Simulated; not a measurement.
```
CELL_PARAMETERS angstrom
      5.89593     0.00000     0.00000
      0.00000     5.89593     0.00000
      0.00000     0.00000     5.89593
ATOMIC_POSITIONS crystal
  Cs 0.00000 0.00000 0.00000
  Sn 0.50000 0.50000 0.50000
  Br 0.50000 0.00000 0.50000
  Br 0.00000 0.50000 0.50000
  Br 0.50000 0.50000 0.00000
```

Levels: band masses from PBE without spin–orbit coupling, rigid bands run with an electronic-structure code; dielectric response from the program with PBE.

### Question
Estimate the electrons' Fröhlich constant and polar-limited mobility at 300 K.

### Answer
electrons: mass 0.27 mₑ, α = 2.2, about 50 cm²/(V·s) by Feynman's variational polaron with Hellwarth and Biaggio's mobility (ε∞ 6.4, static ε 102, LO 17.4 meV).

Model: isotropic Fröhlich coupling of one parabolic band to one effective longitudinal optical (LO) phonon, from the dielectric constants and phonon modes at the zone centre, chosen so that α equals the sum over the polar modes. Acoustic, nonpolar, intervalley and impurity scattering are left out, and they lower the mobility further; with several valleys or bands the averaged mass is a rough stand-in. Semilocal functionals tend to overestimate ε∞, which makes α low and the mobility high.

CsSnBr3 (Pm-3m): a high-temperature phase held by its symmetry. Its conduction band edge is made of Sn p states, threefold degenerate without spin–orbit coupling. The coupling splits them and changes the electron mass markedly, so α and the mobility here hold only for the scalar-relativistic bands.
